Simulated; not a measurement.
The parent structure is YN in the rock salt structure (space group Fm-3m, No. 225).

```yaml
crystal:
  lattice:
    - [0.00000, 2.44784, 2.44784]
    - [2.44784, 0.00000, 2.44784]
    - [2.44784, 2.44784, 0.00000]
  atoms:
    - { symbol: Y, position: [0.00000, 0.00000, 0.00000] }
    - { symbol: N, position: [0.50000, 0.50000, 0.50000] }
```

Cartesian axes are those of the cell as printed.

Computed with r2SCAN, PAW, 500 eV (no spin-orbit coupling).

Strains are applied to the cell and any free atomic positions relax; under biaxial strain the out-of-plane vector relaxes too.

One change was made to it. Results:

| quantity | base | after |
|---|---|---|
| smallest direct gap | 0.98 eV | 0.95 eV |
| valley order (the lowest conduction-band minima on the path, energy above the VBM, named in the base's zone) | X along ⟨100⟩ 0.58 eV | X along [100] 0.55 eV; X along [001] 0.57 eV |
| pressure (mean of the normal stresses, compression positive) | 0.00 GPa | 1.30 GPa |

Name the change that was made.
A. biaxial strain −3.00 %, plane normal [001], relaxed out of plane
B. biaxial strain −1.50 %, plane normal [001], relaxed out of plane
C. biaxial strain −2.00 %, plane normal [001], relaxed out of plane
D. biaxial strain −1.00 %, plane normal [001], relaxed out of plane
E. biaxial strain −0.50 %, plane normal [001], relaxed out of plane

E, biaxial strain −0.50 %, plane normal [001], relaxed out of plane. For comparison, the valley order in the other runs: biaxial strain −2.00 %, plane normal [001], relaxed out of plane gives X along [100] 0.46 eV; X along [001] 0.54 eV; biaxial strain −1.50 %, plane normal [001], relaxed out of plane gives X along [100] 0.49 eV; X along [001] 0.55 eV; biaxial strain −3.00 %, plane normal [001], relaxed out of plane gives X along [100] 0.39 eV; X along [001] 0.52 eV; biaxial strain −1.00 %, plane normal [001], relaxed out of plane gives X along [100] 0.52 eV; X along [001] 0.56 eV.

No phonon test of stability was made.
